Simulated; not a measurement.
# Response to strain in CsPbBr3

The parent structure is CsPbBr$_{3}$ in the cubic perovskite structure (space group Pm-3m, No. 221; a = 5.8721 Å). Axes: x, y, z lie along the cube axes.

Strains are applied to the cell and any free atomic positions relax; under biaxial strain the out-of-plane vector relaxes too.

The values are results of DFT with PBEsol, PAW potentials and a 420 eV plane-wave cutoff, no SOC, not measurements.

Notes on the quantities. energy relative to the base: free energy F.

```tsv
biaxial strain, plane normal [111], relaxed out of plane (%)	energy relative to the base (meV/atom)
-2.5	3.1
-2	?
-1.5	1.1
-1	0.5
-0.5	0.1
0	0.0
```

Fit ΔE = Aε² + Bε³ (ε in %) to the rows shown and predict the withheld row.

Least squares on the printed values gives A = 0.482 and B = -0.0055 meV/atom (largest residual 0.0 meV/atom); this predicts 2.0 meV/atom, and the run gives 2.0 meV/atom, in agreement.

No phonon test of stability was made. Many cubic perovskites are stable only at high temperature; tilts and polar distortions were not tested. This is not the structure that CsPbBr3 has at room temperature and ambient pressure.
